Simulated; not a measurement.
Consider a 16-atom supercell of BaO in the rock salt structure (space group Fm-3m, No. 225) at its relaxed geometry.

```
CELL_PARAMETERS angstrom
      0.00000     5.54400     5.54400
      5.54400     0.00000     5.54400
      5.54400     5.54400     0.00000
ATOMIC_POSITIONS crystal
  O  0.00000 0.00000 0.00000
  O  0.00000 0.00000 0.50000
  O  0.00000 0.50000 0.00000
  O  0.00000 0.50000 0.50000
  O  0.50000 0.00000 0.00000
  O  0.50000 0.00000 0.50000
  O  0.50000 0.50000 0.00000
  O  0.50000 0.50000 0.50000
  Ba 0.25000 0.25000 0.25000
  Ba 0.25000 0.25000 0.75000
  Ba 0.25000 0.75000 0.25000
  Ba 0.25000 0.75000 0.75000
  Ba 0.75000 0.25000 0.25000
  Ba 0.75000 0.25000 0.75000
  Ba 0.75000 0.75000 0.25000
  Ba 0.75000 0.75000 0.75000
```

All numbers come from Kohn–Sham DFT with the r2SCAN functional, run with PAW and 500 eV plane waves, without spin-orbit coupling.

One neutral defect a cell, atoms relaxed at fixed cell.

One change was made to it. Results:

```json
[
 {"quantity": "pressure", "base": "0.0 GPa", "after": "5.3 GPa"},
 {"quantity": "largest displacement of a host atom from its site in the perfect cell", "base": "–", "after": "0.14 Å"}
]
```

### Question
Which of these changes matches the shifts?
A. S on a O site
B. Ba interstitial (started 2.17 Å from the nearest host atom), symmetric start
C. O vacancy
D. Ba on a O site (antisite)

### Answer
A, S on a O site. For comparison, the pressure in the other runs: Ba interstitial (started 2.17 Å from the nearest host atom), symmetric start gives 9.9 GPa; O vacancy gives 0.3 GPa; Ba on a O site (antisite) gives 4.6 GPa.

Other magnetic orders, which the real material may have, were not ruled out. The cell is small, so the values are those of an ordered compound at a high defect concentration; dilute-limit values will differ. The mesh was chosen for an insulator and is coarse for the gapless case. Defects with a symmetric start kept the site's symmetry and may sit on a saddle; the others started slightly shaken. Starting moments died away, wholly or in part, for S on a O site, Ba interstitial (started 2.17 Å from the nearest host atom) and Ba on a O site (antisite); another magnetic solution may exist.
